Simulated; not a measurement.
# TeO₂ (Pbca, No. 61): cohesive energy by level of theory

No measured value is used here.

```tsv
level (code)	value (eV/atom)	cell (Å³/atom)
LDA	4.92	14.31
PBE	3.87	16.75
PBEsol	4.26	15.17
r²SCAN	3.71	15.93
HSE06	3.49	16.59
```

Density-functional levels without +SOC have no spin–orbit coupling, which shifts binding energies of heavy elements. Each level is taken at its own relaxed cell. Cutoffs and k meshes differ between the levels. The program's density-functional and Hartree–Fock values are scalar-relativistic unless marked +SOC, with PAW data made under PBE.

The program is a code for electronic structure.
